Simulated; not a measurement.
Structure of molten Si₂₂Ti₂O₄₈ (periodic cell): The frame is taken from the liquid, at a set temperature of 3400 K (mean kinetic temperature of the stretch 3373 K), run with the CHGNet potential and a short-range wall. O atoms were pushed apart under 1.9 Å during the dynamics, to hinder bonds among them. The volume is set by the preparation, not predicted. It is a model cell: composition and starting density were chosen by hand, and all elements were melted together. The stretch lasted under a few ps.

```yaml
crystal:
  lattice:
    - [10.10399, 0.00000, 0.00000]
    - [0.00000, 10.10399, 0.00000]
    - [0.00000, 0.00000, 10.10399]
  atoms:
    - { symbol: Si, position: [0.50914, 0.87912, 0.30084] }
    - { symbol: Si, position: [0.03552, 0.81491, 0.45660] }
    - { symbol: Si, position: [0.99308, 0.95224, 0.22638] }
    - { symbol: Si, position: [0.78865, 0.92771, 0.51660] }
    - { symbol: Si, position: [0.42576, 0.47293, 0.56409] }
    - { symbol: Si, position: [0.58615, 0.30716, 0.23597] }
    - { symbol: Si, position: [0.23255, 0.66973, 0.75303] }
    - { symbol: Si, position: [0.91318, 0.53919, 0.41025] }
    - { symbol: Si, position: [0.04518, 0.27617, 0.48837] }
    - { symbol: Si, position: [0.24422, 0.97590, 0.05062] }
    - { symbol: Si, position: [0.72036, 0.52009, 0.59672] }
    - { symbol: Si, position: [0.10228, 0.18921, 0.78014] }
    - { symbol: Si, position: [0.62327, 0.97299, 0.83094] }
    - { symbol: Si, position: [0.05033, 0.89739, 0.80713] }
    - { symbol: Si, position: [0.72634, 0.05734, 0.13000] }
    - { symbol: Si, position: [0.94759, 0.64297, 0.83780] }
    - { symbol: Si, position: [0.70143, 0.21809, 0.52256] }
    - { symbol: Si, position: [0.41181, 0.76952, 0.95525] }
    - { symbol: Si, position: [0.89382, 0.67005, 0.12429] }
    - { symbol: Si, position: [0.31470, 0.32388, 0.28991] }
    - { symbol: Si, position: [0.43774, 0.18820, 0.71011] }
    - { symbol: Si, position: [0.24652, 0.24066, 0.99610] }
    - { symbol: Ti, position: [0.24996, 0.05768, 0.44238] }
    - { symbol: Ti, position: [0.57924, 0.64023, 0.19934] }
    - { symbol: O, position: [0.26914, 0.17660, 0.79896] }
    - { symbol: O, position: [0.02104, 0.65688, 0.46288] }
    - { symbol: O, position: [0.01796, 0.06605, 0.74238] }
    - { symbol: O, position: [0.82314, 0.11612, 0.51480] }
    - { symbol: O, position: [0.07383, 0.25191, 0.95509] }
    - { symbol: O, position: [0.30231, 0.65308, 0.91263] }
    - { symbol: O, position: [0.46706, 0.85876, 0.83576] }
    - { symbol: O, position: [0.61827, 0.00281, 0.21080] }
    - { symbol: O, position: [0.88436, 0.57968, 0.98325] }
    - { symbol: O, position: [0.15666, 0.80795, 0.72427] }
    - { symbol: O, position: [0.35624, 0.09272, 0.00810] }
    - { symbol: O, position: [0.09415, 0.01223, 0.96752] }
    - { symbol: O, position: [0.43913, 0.72104, 0.30327] }
    - { symbol: O, position: [0.70752, 0.96570, 0.95982] }
    - { symbol: O, position: [0.90270, 0.60041, 0.25639] }
    - { symbol: O, position: [0.59678, 0.48562, 0.16451] }
    - { symbol: O, position: [0.85428, 0.57940, 0.74367] }
    - { symbol: O, position: [0.68207, 0.29127, 0.37166] }
    - { symbol: O, position: [0.56543, 0.14258, 0.58506] }
    - { symbol: O, position: [0.95801, 0.39882, 0.45137] }
    - { symbol: O, position: [0.45194, 0.23089, 0.26098] }
    - { symbol: O, position: [0.63038, 0.89455, 0.44969] }
    - { symbol: O, position: [0.03801, 0.10919, 0.46438] }
    - { symbol: O, position: [0.54127, 0.12678, 0.80815] }
    - { symbol: O, position: [0.27402, 0.32927, 0.11330] }
    - { symbol: O, position: [0.40714, 0.98905, 0.36141] }
    - { symbol: O, position: [0.30864, 0.14094, 0.58165] }
    - { symbol: O, position: [0.75411, 0.58824, 0.45926] }
    - { symbol: O, position: [0.73583, 0.72823, 0.16634] }
    - { symbol: O, position: [0.91380, 0.84957, 0.56354] }
    - { symbol: O, position: [0.38484, 0.44557, 0.39843] }
    - { symbol: O, position: [0.88129, 0.06198, 0.17616] }
    - { symbol: O, position: [0.09299, 0.32410, 0.66151] }
    - { symbol: O, position: [0.64770, 0.22356, 0.10080] }
    - { symbol: O, position: [0.72861, 0.89469, 0.73280] }
    - { symbol: O, position: [0.75581, 0.36421, 0.60505] }
    - { symbol: O, position: [0.01297, 0.79271, 0.14316] }
    - { symbol: O, position: [0.31379, 0.84110, 0.07519] }
    - { symbol: O, position: [0.18818, 0.30758, 0.35234] }
    - { symbol: O, position: [0.95926, 0.80167, 0.88995] }
    - { symbol: O, position: [0.17967, 0.96123, 0.21939] }
    - { symbol: O, position: [0.91429, 0.90344, 0.35403] }
    - { symbol: O, position: [0.56182, 0.54730, 0.55627] }
    - { symbol: O, position: [0.52746, 0.69560, 0.04891] }
    - { symbol: O, position: [0.41608, 0.35254, 0.68870] }
    - { symbol: O, position: [0.29955, 0.59469, 0.61684] }
    - { symbol: O, position: [0.19812, 0.88859, 0.47322] }
    - { symbol: O, position: [0.08647, 0.59109, 0.77166] }
```

Calculation: PBE, scalar-relativistic without spin-orbit coupling (plane waves to 420 eV, PAW). Sampling: the zone centre alone; Fermi-Dirac width 0.1 eV; no spin polarisation.

Question: What static pressure (without the ions' kinetic part) does the frame have on this sampling and cutoff?

Answer: -5.90 GPa

Question: Give the DFT forces beside those of the CHGNet potential, and the mean absolute difference of the components.

Answer: 
| atom | Fx | Fy | Fz | Fx CHGNet | Fy CHGNet | Fz CHGNet |
|---|---|---|---|---|---|---|
| Si1 | 1.34 | 2.50 | 3.96 | 1.09 | 1.54 | 4.10 |
| Si2 | 0.58 | 1.52 | 1.13 | 0.25 | 2.07 | 0.76 |
| Si3 | 2.62 | -2.05 | -4.68 | 2.96 | -2.24 | -4.46 |
| Si4 | -5.49 | 3.38 | 0.30 | -5.00 | 3.18 | -0.53 |
| Si5 | -5.07 | -0.15 | 0.98 | -5.06 | -0.06 | 0.75 |
| Si6 | 4.83 | 0.41 | -2.40 | 4.18 | 0.54 | -2.49 |
| Si7 | -0.44 | -4.60 | 0.41 | -0.47 | -4.91 | 0.48 |
| Si8 | -1.15 | 6.61 | -2.74 | -1.82 | 6.55 | -2.37 |
| Si9 | 3.68 | -3.53 | 2.86 | 3.99 | -3.30 | 2.48 |
| Si10 | -3.52 | 2.54 | 1.34 | -3.47 | 2.17 | 1.43 |
| Si11 | 0.30 | -0.53 | 2.77 | 0.59 | 0.07 | 2.70 |
| Si12 | 1.69 | 4.88 | 0.94 | 1.85 | 4.94 | 0.66 |
| Si13 | -1.80 | -0.92 | -2.55 | -2.23 | -0.84 | -2.80 |
| Si14 | 0.87 | 5.50 | 1.51 | 1.06 | 5.27 | 1.37 |
| Si15 | 1.24 | 3.48 | -7.14 | 1.21 | 3.75 | -7.13 |
| Si16 | 1.87 | -0.22 | 4.08 | 1.71 | -0.10 | 3.40 |
| Si17 | -2.79 | 0.97 | 0.61 | -2.51 | 1.53 | 0.69 |
| Si18 | 0.48 | -1.48 | 2.16 | 0.23 | -1.30 | 2.49 |
| Si19 | -2.04 | 3.60 | -3.09 | -2.10 | 3.52 | -2.78 |
| Si20 | 9.10 | 2.87 | -3.84 | 9.26 | 2.49 | -4.24 |
| Si21 | -1.92 | 0.75 | -5.14 | -2.66 | 1.26 | -4.72 |
| Si22 | -2.25 | -4.83 | -4.59 | -1.52 | -4.25 | -4.68 |
| Ti23 | 0.22 | -1.38 | -0.93 | 0.59 | -0.81 | -1.37 |
| Ti24 | 1.18 | 5.24 | 2.03 | 0.75 | 6.08 | 2.76 |
| O25 | 0.34 | 1.41 | 2.40 | 0.01 | 1.32 | 2.81 |
| O26 | 0.61 | -1.22 | -0.37 | 0.62 | -1.49 | -0.50 |
| O27 | -0.80 | -4.77 | -0.48 | -0.77 | -4.72 | -0.42 |
| O28 | -1.91 | -2.90 | 0.45 | -1.86 | -3.24 | 0.35 |
| O29 | 3.89 | 0.04 | -2.48 | 3.39 | -0.32 | -2.70 |
| O30 | 0.04 | 0.99 | -3.62 | 0.02 | 1.05 | -4.03 |
| O31 | 1.44 | 1.31 | 0.34 | 1.57 | 1.46 | 0.36 |
| O32 | -5.86 | -5.21 | 4.53 | -5.67 | -5.83 | 4.51 |
| O33 | 1.81 | 1.85 | 1.41 | 1.88 | 1.83 | 1.88 |
| O34 | 0.52 | 3.46 | -0.02 | 0.58 | 3.84 | 0.07 |
| O35 | -3.47 | 1.26 | 1.85 | -3.43 | 0.87 | 1.65 |
| O36 | 3.14 | -3.77 | -0.77 | 3.27 | -4.06 | -0.41 |
| O37 | 2.72 | 3.06 | -0.45 | 2.81 | 3.29 | -0.70 |
| O38 | 1.18 | 2.44 | 5.33 | 1.25 | 2.50 | 5.57 |
| O39 | 1.77 | -5.87 | 5.43 | 1.98 | -6.03 | 5.18 |
| O40 | 0.03 | -10.46 | 1.06 | 0.07 | -11.21 | 0.90 |
| O41 | -7.44 | -2.64 | -7.17 | -7.80 | -2.42 | -7.06 |
| O42 | -0.89 | 0.16 | -0.77 | -0.89 | -0.01 | -0.77 |
| O43 | 0.98 | 2.64 | -1.41 | 1.11 | 2.45 | -1.54 |
| O44 | -0.28 | -0.69 | -0.96 | -0.39 | -0.36 | -1.06 |
| O45 | -3.67 | 1.09 | 1.03 | -3.65 | 1.36 | 1.33 |
| O46 | 2.58 | -0.51 | -0.25 | 2.74 | -0.34 | -0.28 |
| O47 | 3.23 | 3.63 | -0.96 | 3.35 | 3.44 | -0.86 |
| O48 | 1.12 | -2.70 | 3.17 | 1.47 | -3.31 | 3.28 |
| O49 | 1.20 | 2.97 | 4.32 | 1.45 | 3.00 | 4.39 |
| O50 | -0.68 | 0.00 | -0.36 | -0.96 | 0.26 | -0.27 |
| O51 | 1.35 | -0.68 | -0.14 | 1.50 | -0.72 | 0.10 |
| O52 | 4.79 | -0.33 | -1.41 | 5.42 | -0.21 | -1.76 |
| O53 | 1.27 | 0.13 | -0.32 | 1.66 | 0.66 | -0.71 |
| O54 | 2.52 | -1.10 | 3.05 | 2.22 | -0.80 | 3.03 |
| O55 | 0.29 | -1.08 | 0.55 | 0.43 | -1.26 | 0.71 |
| O56 | 0.36 | -0.10 | -0.80 | 0.44 | -0.08 | -0.94 |
| O57 | -1.38 | -3.53 | -1.69 | -1.36 | -3.74 | -1.78 |
| O58 | 1.83 | -0.99 | 2.01 | 2.24 | -0.96 | 1.87 |
| O59 | -1.12 | 1.78 | -2.50 | -1.32 | 1.92 | -2.13 |
| O60 | -1.06 | -1.38 | 0.17 | -1.21 | -2.17 | 0.22 |
| O61 | -2.02 | 1.00 | 0.50 | -2.33 | 0.99 | 0.16 |
| O62 | 2.63 | -2.07 | -2.04 | 2.82 | -2.15 | -2.68 |
| O63 | -9.15 | -2.91 | 5.08 | -10.08 | -2.95 | 5.71 |
| O64 | -0.95 | -0.91 | -1.38 | -1.01 | -1.17 | -1.18 |
| O65 | -3.61 | 2.91 | -0.35 | -3.80 | 3.25 | -0.25 |
| O66 | 1.61 | -1.36 | 1.06 | 1.63 | -1.75 | 1.75 |
| O67 | 1.26 | 0.24 | 2.25 | 0.82 | 0.01 | 2.78 |
| O68 | -2.94 | 1.78 | -4.26 | -3.04 | 1.90 | -4.62 |
| O69 | 0.95 | 1.38 | -1.70 | 1.05 | 1.49 | -1.95 |
| O70 | 1.52 | -0.42 | 1.30 | 1.82 | -0.39 | 1.58 |
| O71 | -4.53 | -2.52 | 0.14 | -4.59 | -2.60 | 0.27 |
| O72 | 1.29 | 0.01 | 1.27 | 1.67 | 0.22 | 1.61 |
(forces in eV/Å)
Mean absolute difference 0.249 eV/Å against an r.m.s. DFT component of 2.83 eV/Å.
